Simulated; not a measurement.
# WO3 (P2₁/c, No. 14)

Level of theory: r²SCAN (plane waves, PAW).

Settings: plane-wave cutoff 560 eV, 6×6×6 k mesh, Fermi–Dirac smearing 0.01 eV, no spin polarisation, scalar-relativistic PAW data made under PBE.

Cell: relaxed at this level.

For WO3 (P2₁/c, No. 14), the band gap is 2.08 eV (on the SCF k mesh).

Note: the relaxation could not lower the start's symmetry, so the cell can be a saddle point above a distorted one.

Spin–orbit coupling is not included.

The result took about 80 core-minutes (a rough figure).

The program is a code for electronic structure.
